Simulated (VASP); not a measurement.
# CuI: transverse stress against strain

CuI (zinc blende, F-43m, 26.159 Å³/atom and stress up to 0.08 GPa in the relaxed cell, cube axes along x, y and z) under a strain ε along a cube axis (axis z), the other axes held. PBEsol in VASP (plane waves, PAW), 480 eV, 10×10×10 Γ-centred mesh, Gaussian smearing 0.05 eV; ions are relaxed, or left where forces stay under 0.02 eV/Å, within the symmetry of each cell. Against the start cell, which lies near the measured one, the relaxed cell differs by -5.5 % in volume; the values below rest on it. Stress is positive for a compressed cell.

Here s stands for strain and y for stress xx.

| strain (%) | stress xx (GPa) |
|---|---|
| -1.00 | 0.55 |
| -0.50 | 0.30 |
| 0.00 | 0.08 |
| 0.50 | -0.13 |
| 1.00 | -0.34 |
| 2.00 | ? |

Question: Using a straight line, estimate the missing y at s = 2.00 from the other rows, showing the fit.

Answer: Means: s 0, y 0.092. About the means, the sum of products is -1.1050 and the sum of squares of s is 2.5000; the slope is their ratio. Least squares gives y = 0.092 - 0.4420·s. Residuals (row less fit): 0.016, -0.013, -0.012, -0.001, 0.010; standard error 0.015 (degrees of freedom: 3). The slope gives the elastic constant C12 = 44.2 ± 0.9 GPa (± standard error of the fit, which holds the terms cut off). At the withheld row, y = 0.092 - 0.4420 × 2.0 = -0.792 GPa. The calculation gives -0.73 GPa, 0.062 GPa above the prediction (4.8 % of the range of y in the table). The row lies outside the fitted rows, so this is an extrapolation. From the scatter of the fitted rows alone, a prediction at this place has a standard error of 0.025 GPa, so the miss is 2.5 times that.

A polynomial of degree 2 through the 6 other runs of the series gives -0.72 there, so most of the miss is curvature that the fit leaves out. Spin-orbit coupling is left out, which can shift these values for the heavy elements here. Rows are the converged runs of the series near zero and its far end, less any whose ions stayed unrelaxed beside relaxed ones; series whose fitted rows scatter by over a few per cent of the range, as at a crossing or softening among them, aren't shown in this form. Most that stay on the fit to the last digits aren't either.
